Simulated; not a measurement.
GaN under load (space group P6_3mc), the program with r2SCAN with spin-orbit coupling, rigid bands. Condition of this run: uniaxial stress along c of 8 GPa (compression positive) (the target of the relaxation). Band gap 2.41 eV, N_c = 2.18e18 cm⁻³ and N_v = 2.75e19 cm⁻³ at 300 K, conductivity masses along x (a = (3.20, 0.00, 0.00) Å; b = (-1.60, 2.77, 0.00) Å; c = (0.00, 0.00, 5.06) Å) of 0.202 mₑ (electrons) and 1.83 mₑ (holes). Take k_BT = 0.02585 eV.

**Question.** A film of it is 8 nm thick, with its normal along the direction named. Estimate the confinement energies in an infinite well.

**Answer.** ħ²π²/(2m t²) = 0.376 eV·nm²/(m/mₑ × t²) gives 29.1 meV for electrons and 3.21 meV for holes, so the gap would widen to about 2.44 eV. Finite barriers and nonparabolic bands lower this, and with several valleys or bands the heaviest mass along the normal sets the lowest level, not this average.

**Question.** Find the intrinsic carrier density and the intrinsic Fermi level.

**Answer.** n_i = √(N_c N_v) exp(−E_g/2k_BT) = 7.74e18 × exp(−46.61) = 4.4e-2 cm⁻³. The level lies (k_BT/2) ln(N_v/N_c) = 33 meV from mid-gap (positive towards the conduction band). Each 0.1 eV added to the gap lowers n_i by a factor of 6.9.

**Question.** What thermal injection velocity √(2k_BT/πm) limits a ballistic channel along the direction named?

**Answer.** 1.20e7 cm/s for electrons and 3.98e6 cm/s for holes, a ratio of √(m_h/m_e) = 3.01, for dilute carriers.

Rigid bands with the computed gap; masses take one relaxation time for all states. Geometry: cell and atoms relaxed with PBEsol.
